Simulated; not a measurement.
Mg2Si: pressure series

The reference is Mg2Si (space group Fm-3m, No. 225; a = 6.340 Å).

Cell and atoms are relaxed at each pressure.

Computed with Kohn–Sham DFT with the r2SCAN functional, run with PAW and 500 eV plane waves, no spin-orbit coupling, earlier PAW set.

```json
[
 {"P (GPa)": "-2.01", "V (Å³/atom)": "22.039"},
 {"P (GPa)": "-1.01", "V (Å³/atom)": "21.620"},
 {"P (GPa)": "0.89", "V (Å³/atom)": "20.920"},
 {"P (GPa)": "2.09", "V (Å³/atom)": "20.533"},
 {"P (GPa)": "4.50", "V (Å³/atom)": "19.844"},
 {"P (GPa)": "9.00", "V (Å³/atom)": "18.800"},
 {"P (GPa)": "15.00", "V (Å³/atom)": "17.720"},
 {"P (GPa)": "22.50", "V (Å³/atom)": "16.679"}
]
```

Problem. Fit a third-order Birch–Murnaghan equation of state.

Solution. Least squares on P(V) = (3B₀/2)[(V₀/V)^(7/3) − (V₀/V)^(5/3)]·[1 + (3/4)(B₀′ − 4)((V₀/V)^(2/3) − 1)] gives V₀ = 21.24 Å³/atom, B₀ = 58 GPa and B₀′ = 3.9.

Between the base and pressure 4.5 GPa the gap moves from 0.45 eV to 0.37 eV, a mean slope of -18 meV/GPa.

Load acts through the strain it causes; cell and atoms are relaxed under it. Stability against distortions was not tested. No other phases were tried under pressure.
